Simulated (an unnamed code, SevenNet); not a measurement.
# α-quartz-type GeO₂ (metastable phase): equilibrium volume per atom by level of theory

No measured value is used here.

| level (code) | value (Å³/atom) |
|---|---|
| SevenNet-l3i5 | 14.41 |
| LDA (unnamed code) | 12.92 |
| PBE (unnamed code) | 14.40 |
| revPBE (unnamed code) | [?] |
| PBE-D3(BJ) (unnamed code) | 13.73 |
| PBE-D4 (unnamed code) | 13.58 |
| PBEsol-D3(BJ) (unnamed code) | 13.13 |
| rVV10 (unnamed code) | 13.74 |
| r²SCAN (unnamed code) | 13.59 |
| r²SCAN-D4 (unnamed code) | [?] |
| r²SCAN+rVV10 (unnamed code) | [?] |

What belongs in the gaps?


- revPBE (unnamed code), value (Å³/atom): 15.00
- r²SCAN-D4 (unnamed code), value (Å³/atom): 13.32
- r²SCAN+rVV10 (unnamed code), value (Å³/atom): 13.18

revPBE: the crystal keeps the α-quartz structure, and its volume is the largest of all the levels shown. Cutoffs differ between the levels. The unnamed code's density-functional and Hartree–Fock values are scalar-relativistic unless marked +SOC, with PAW data made under PBE.

Machine-learned potentials (SevenNet-l3i5) are trained on DFT data: a solid inside that data is no test of them.
